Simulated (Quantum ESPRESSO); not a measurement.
## Input and output of a self-consistent single point for LuAu2 (I4mm, 3 atoms in the cell) (Quantum ESPRESSO)

Method of the run: LDA (PZ), PSlibrary ultrasoft (LDA) pseudopotentials (plane waves; Quantum ESPRESSO).

This input was run:

```fortran
&CONTROL
   calculation = 'scf'
   outdir = './tmp/'
   pseudo_dir = './'
   tprnfor = .true.
   tstress = .true.
/
&SYSTEM
   ibrav = 7
   A = 3.663164000
   C = 8.941898000
   nat = 3
   ntyp = 2
   ecutwfc = 50
   ecutrho = 450
   occupations = 'smearing'
   smearing = 'gauss'
   degauss = 0.0073499
/
&ELECTRONS
   conv_thr = 1.0e-11
/
ATOMIC_SPECIES
Lu   174.9668  Lu.pz-spdn-rrkjus_psl.1.0.0.UPF
Au   196.9666  Au.pz-n-rrkjus_psl.1.0.0.UPF
ATOMIC_POSITIONS {crystal}
Lu    0.000000000    0.005592000    0.005592000
Au    0.000000000    0.663940000    0.663940000
Au    0.000000000    0.336060000    0.336060000
K_POINTS {automatic}
6 6 6  0 0 0
```

Output, abridged:

```
     file Lu.pz-spdn-rrkjus_psl.1.0.0.UPF: wavefunction(s)  5P renormalized
     G-vector sticks info
     --------------------
     sticks:   dense  smooth     PW     G-vecs:    dense   smooth      PW
     Sum        2259    1007    335                65205    19319    3751

     bravais-lattice index     =            7
     lattice parameter (alat)  =       6.9224  a.u.
     unit-cell volume          =     404.8639 (a.u.)^3
     number of atoms/cell      =            3
     number of atomic types    =            2
     number of electrons       =        33.00
     number of Kohn-Sham states=           21
     kinetic-energy cutoff     =      50.0000  Ry
     charge density cutoff     =     450.0000  Ry
     scf convergence threshold =      1.0E-11
     mixing beta               =       0.7000
     number of iterations used =            8  plain     mixing
     Exchange-correlation= LDA
                           (   1   1   0   0   0   0   0)

     crystal axes: (cart. coord. in units of alat)
               a(1) = (   0.500000  -0.500000   1.220516 )
               a(2) = (   0.500000   0.500000   1.220516 )
               a(3) = (  -0.500000  -0.500000   1.220516 )

     reciprocal axes: (cart. coord. in units 2 pi/alat)
               b(1) = (  1.000000 -1.000000  0.000000 )
               b(2) = (  0.000000  1.000000  0.409663 )
               b(3) = ( -1.000000  0.000000  0.409663 )

     ./Lu.pz-spdn-rrkjus_psl.1.0.0.UPF
     Pseudo is Ultrasoft + core correction, Zval = 11.0
     Using radial grid of 1271 points,  6 beta functions with:
     Q(r) pseudized with 0 coefficients

     ./Au.pz-n-rrkjus_psl.1.0.0.UPF
     Pseudo is Ultrasoft + core correction, Zval = 11.0
     Using radial grid of 1279 points,  6 beta functions with:
     Q(r) pseudized with 0 coefficients

     atomic species   valence    mass     pseudopotential
     Lu               11.00   174.96680     Lu( 1.00)
     Au               11.00   196.96660     Au( 1.00)

      8 Sym. Ops. (no inversion) found

   Cartesian axes

     site n.     atom                  positions (alat units)
         1        Lu     tau(   1) = (   0.0000000   0.0000000   0.0136502  )
         2        Au     tau(   2) = (   0.0000000   0.0000000   1.6206983  )
         3        Au     tau(   3) = (   0.0000000   0.0000000   0.8203330  )

     number of k points=    30  Gaussian smearing, width (Ry)=  0.0073
                       cart. coord. in units 2pi/alat
        k(    1) = (   0.0000000   0.0000000   0.0000000), wk =   0.0092593
        k(    2) = (  -0.1666667   0.0000000   0.0682772), wk =   0.0740741
        k(    3) = (  -0.3333333   0.0000000   0.1365543), wk =   0.0740741
   [... 27 lines left out ...]

     Dense  grid:    65205 G-vectors     FFT dimensions: (  72,  72,  72)

     Smooth grid:    19319 G-vectors     FFT dimensions: (  45,  45,  45)

     Initial potential from superposition of free atoms

     starting charge      32.9858, renormalised to      33.0000

     Self-consistent Calculation

     iteration #  1     ecut=    50.00 Ry     beta= 0.70
     Davidson diagonalization with overlap
     ethr =  1.00E-02,  avg # of iterations =  2.0

     total energy              =    -295.24817390 Ry
     estimated scf accuracy    <       0.39445615 Ry

     iteration #  2     ecut=    50.00 Ry     beta= 0.70
     Davidson diagonalization with overlap
     ethr =  1.20E-03,  avg # of iterations =  4.0

     total energy              =    -295.37322931 Ry
     estimated scf accuracy    <       0.47703494 Ry

     iteration #  3     ecut=    50.00 Ry     beta= 0.70
     Davidson diagonalization with overlap
     ethr =  1.20E-03,  avg # of iterations =  2.0

     total energy              =    -295.45071133 Ry
     estimated scf accuracy    <       0.00677463 Ry

   [... 10 blocks of this kind left out ...]

     iteration # 14     ecut=    50.00 Ry     beta= 0.70
     Davidson diagonalization with overlap
     ethr =  3.13E-13,  avg # of iterations =  4.7

     total energy              =    -295.45856044 Ry
     estimated scf accuracy    <          3.0E-11 Ry

     iteration # 15     ecut=    50.00 Ry     beta= 0.70
     Davidson diagonalization with overlap
     ethr =  1.00E-13,  avg # of iterations =  2.1

     End of self-consistent calculation

          k = 0.0000 0.0000 0.0000 (  2379 PWs)   bands (ev):

   -42.1900 -12.9065 -12.8462 -12.8462   5.1127   8.2538   8.7647   8.8242
     8.9005   9.2391   9.4276   9.4276   9.5160   9.5160  10.4782  12.8438
    15.5395  15.6317  15.8870  15.8870  18.8368

          k =-0.1667 0.0000 0.0683 (  2409 PWs)   bands (ev):

   -42.1889 -12.9027 -12.8881 -12.8431   5.5992   8.2546   8.6051   8.7315
     8.7488   9.1281   9.3101   9.5244   9.6225   9.7562  10.4389  12.8720
    14.5576  15.5960  16.5051  17.2674  18.4515

   [... 28 blocks of this kind left out ...]

     the Fermi energy is    13.8846 ev

!    total energy              =    -295.45856044 Ry
     estimated scf accuracy    <          4.8E-12 Ry
     smearing contrib. (-TS)   =      -0.00042898 Ry
     internal energy E=F+TS    =    -295.45813146 Ry

     The total energy is F=E-TS. E is the sum of the following terms:
     one-electron contribution =      -1.15396305 Ry
     hartree contribution      =      28.76266551 Ry
     xc contribution           =    -119.07742577 Ry
     ewald contribution        =    -203.98940814 Ry

     convergence has been achieved in  15 iterations

     Forces acting on atoms (cartesian axes, Ry/au):

     atom    1 type  1   force =     0.00000000    0.00000000   -0.01053005
     atom    2 type  2   force =     0.00000000    0.00000000    0.00381125
     atom    3 type  2   force =     0.00000000    0.00000000    0.00671881

     Total force =     0.013059     Total SCF correction =     0.000001

          total   stress  (Ry/bohr**3)                   (kbar)     P=      -92.82
  -0.00059321   0.00000000   0.00000000          -87.26        0.00        0.00
   0.00000000  -0.00059321  -0.00000000            0.00      -87.26       -0.00
   0.00000000  -0.00000000  -0.00070647            0.00       -0.00     -103.93

   JOB DONE.
```

The run converged in 15 iterations.

The starting cell comes from a database of computed structures (which also holds hypothetical and non-ambient phases and stackings), without a prior relaxation at this level. Its lattice was rescaled by up to half a per cent. One atom was moved a little off its site on purpose. With a pressure of about -9 GPa the cell is away from its equilibrium volume at this level.

Cost on one core of a shared machine: roughly 3 min.
